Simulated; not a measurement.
Start of a relaxation of MoTe2 on hBN (MoTe2 trigonal-prismatic (1H); layers strained to one cell):

```xyz
89
Lattice="12.5441 0.0000 0.0000 -6.2720 10.8635 0.0000 0.0000 0.0000 25.0700" Properties=species:S:1:pos:R:3 pbc="T T T"
B      0.0000     1.4485     9.0000
B     -1.2544     3.6212     9.0000
B     -2.5088     5.7939     9.0000
B     -3.7632     7.9666     9.0000
B     -5.0176    10.1393     9.0000
B      2.5088     1.4485     9.0000
B      1.2544     3.6212     9.0000
B      0.0000     5.7939     9.0000
B     -1.2544     7.9666     9.0000
B     -2.5088    10.1393     9.0000
B      5.0176     1.4485     9.0000
B      3.7632     3.6212     9.0000
B      2.5088     5.7939     9.0000
B      1.2544     7.9666     9.0000
B      0.0000    10.1393     9.0000
B      7.5265     1.4485     9.0000
B      6.2721     3.6212     9.0000
B      5.0176     5.7939     9.0000
B      3.7632     7.9666     9.0000
B      2.5088    10.1393     9.0000
B     10.0353     1.4485     9.0000
B      8.7809     3.6212     9.0000
B      7.5265     5.7939     9.0000
B      6.2720     7.9666     9.0000
B      5.0176    10.1393     9.0000
N      1.2544     0.7242     9.0000
N      0.0000     2.8969     9.0000
N     -1.2544     5.0696     9.0000
N     -2.5088     7.2423     9.0000
N     -3.7632     9.4150     9.0000
N      3.7632     0.7242     9.0000
N      2.5088     2.8969     9.0000
N      1.2544     5.0696     9.0000
N      0.0000     7.2423     9.0000
N     -1.2544     9.4150     9.0000
N      6.2721     0.7242     9.0000
N      5.0176     2.8969     9.0000
N      3.7632     5.0696     9.0000
N      2.5088     7.2423     9.0000
N      1.2544     9.4150     9.0000
N      8.7809     0.7242     9.0000
N      7.5265     2.8969     9.0000
N      6.2721     5.0696     9.0000
N      5.0176     7.2423     9.0000
N      3.7632     9.4150     9.0000
N     11.2897     0.7242     9.0000
N     10.0353     2.8969     9.0000
N      8.7809     5.0696     9.0000
N      7.5265     7.2423     9.0000
N      6.2721     9.4150     9.0000
Te    -4.3422    10.3064    12.4500
Te    -1.9299     7.7994    12.4500
Te     5.3071     0.2786    12.4500
Te    -0.4825     1.9499    12.4500
Te     0.4825     5.2925    12.4500
Te     1.4474     8.6351    12.4500
Te     8.6844     1.1142    12.4500
Te     2.8948     2.7855    12.4500
Te     3.8597     6.1281    12.4500
Te     4.8247     9.4708    12.4500
Te     6.2721     3.6212    12.4500
Te     7.2370     6.9638    12.4500
Te     9.6493     4.4568    12.4500
Mo    -3.8597     8.3565    14.2600
Mo    -1.4474     5.8496    14.2600
Mo    -0.4825     9.1922    14.2600
Mo     0.0000     0.0000    14.2600
Mo     0.9649     3.3426    14.2600
Mo     1.9299     6.6852    14.2600
Mo     2.8948    10.0279    14.2600
Mo     3.3773     0.8357    14.2600
Mo     4.3422     4.1783    14.2600
Mo     5.3071     7.5209    14.2600
Mo     6.7545     1.6713    14.2600
Mo     7.7194     5.0139    14.2600
Mo    10.1318     2.5070    14.2600
Te    -4.3422    10.3064    16.0700
Te    -1.9299     7.7994    16.0700
Te     5.3071     0.2786    16.0700
Te    -0.4825     1.9499    16.0700
Te     0.4825     5.2925    16.0700
Te     1.4474     8.6351    16.0700
Te     8.6844     1.1142    16.0700
Te     2.8948     2.7855    16.0700
Te     3.8597     6.1281    16.0700
Te     4.8247     9.4708    16.0700
Te     6.2721     3.6212    16.0700
Te     7.2370     6.9638    16.0700
Te     9.6493     4.4568    16.0700
```

These are PBE+D3(BJ) (plane waves to 420 eV, PAW) values and carry that method's errors. Spin–orbit coupling is left out; the runs are not spin-polarised. Its k-point mesh 3×3×1, Fermi–Dirac width 0.01 eV. A dipole correction is on.

Held fixed: the whole cell; free forces relaxed under 0.02 eV/Å.

Problem. What does it relax into, and how much energy is released?

Solution. The energy falls by 0.146 eV, and the end has space group P3, which the start had and the run cannot lower; the largest move of an atom within the cell is 0.110 Å (Te89).

```xyz
89
Lattice="12.5441 0.0000 0.0000 -6.2720 10.8635 0.0000 0.0000 0.0000 25.0700" Properties=species:S:1:pos:R:3 pbc="T T T"
B     -0.0002     1.4488     8.9346
B     -1.2541     3.6213     8.9414
B     -2.5093     5.7939     8.9265
B     -3.7632     7.9662     8.9065
B     -5.0172    10.1393     8.9346
B      2.5083     1.4490     8.9267
B      1.2547     3.6214     8.9065
B      0.0006     5.7937     8.9349
B     -1.2548     7.9661     8.9349
B     -2.5089    10.1390     8.9414
B      5.0178     1.4485     8.9389
B      3.7627     3.6206     8.9174
B      2.5091     5.7934     8.9265
B      1.2542     7.9671     8.9349
B      0.0002    10.1397     8.9265
B      7.5272     1.4483     8.9174
B      6.2720     3.6212     8.9400
B      5.0176     5.7938     8.9389
B      3.7630     7.9667     8.9414
B      2.5084    10.1394     8.9065
B     10.0350     1.4478     8.9267
B      8.7808     3.6213     8.9389
B      7.5262     5.7946     8.9174
B      6.2728     7.9667     8.9267
B      5.0174    10.1389     8.9346
N      1.2541     0.7247     8.9337
N      0.0003     2.8977     8.9231
N     -1.2545     5.0698     8.9412
N     -2.5092     7.2417     8.9096
N     -3.7627     9.4144     8.9231
N      3.7627     0.7243     8.9458
N      2.5083     2.8969     8.8950
N      1.2552     5.0696     8.9096
N      0.0000     7.2423     8.9404
N     -1.2542     9.4150     8.9412
N      6.2727     0.7248     8.9233
N      5.0173     2.8966     8.9338
N      3.7634     5.0688     8.9233
N      2.5087     7.2422     8.9412
N      1.2540     9.4157     8.9096
N      8.7812     0.7238     8.8950
N      7.5269     2.8968     8.9338
N      6.2720     5.0701     8.9338
N      5.0180     7.2427     8.9458
N      3.7624     9.4149     8.9231
N     11.2895     0.7238     8.9337
N     10.0354     2.8965     8.9458
N      8.7801     5.0699     8.9233
N      7.5267     7.2428     8.8950
N      6.2726     9.4151     8.9337
Te    -4.3425    10.3073    12.5272
Te    -1.9281     7.8016    12.5277
Te     5.3053     0.2777    12.5265
Te    -0.4831     1.9491    12.5272
Te     0.4798     5.2929    12.5277
Te     1.4483     8.6325    12.5277
Te     8.6839     1.1166    12.5283
Te     2.8971     2.7848    12.5283
Te     3.8599     6.1302    12.5265
Te     4.8256     9.4706    12.5272
Te     6.2720     3.6212    12.5274
Te     7.2352     6.9622    12.5283
Te     9.6510     4.4557    12.5265
Mo    -3.8598     8.3571    14.3515
Mo    -1.4486     5.8499    14.3529
Mo    -0.4816     9.1930    14.3529
Mo     0.0000     0.0000    14.3528
Mo     0.9645     3.3423    14.3515
Mo     1.9301     6.6840    14.3529
Mo     2.8953    10.0276    14.3515
Mo     3.3776     0.8345    14.3535
Mo     4.3430     4.1801    14.3523
Mo     5.3060     7.5211    14.3535
Mo     6.7526     1.6711    14.3523
Mo     7.7206     5.0124    14.3523
Mo    10.1326     2.5078    14.3535
Te    -4.3424    10.3057    16.1789
Te    -1.9300     7.8004    16.1783
Te     5.3071     0.2784    16.1797
Te    -0.4817     1.9500    16.1789
Te     0.4818     5.2919    16.1783
Te     1.4483     8.6348    16.1783
Te     8.6838     1.1140    16.1776
Te     2.8949     2.7861    16.1776
Te     3.8596     6.1282    16.1797
Te     4.8241     9.4713    16.1789
Te     6.2720     3.6212    16.1785
Te     7.2374     6.9634    16.1776
Te     9.6494     4.4569    16.1797
```
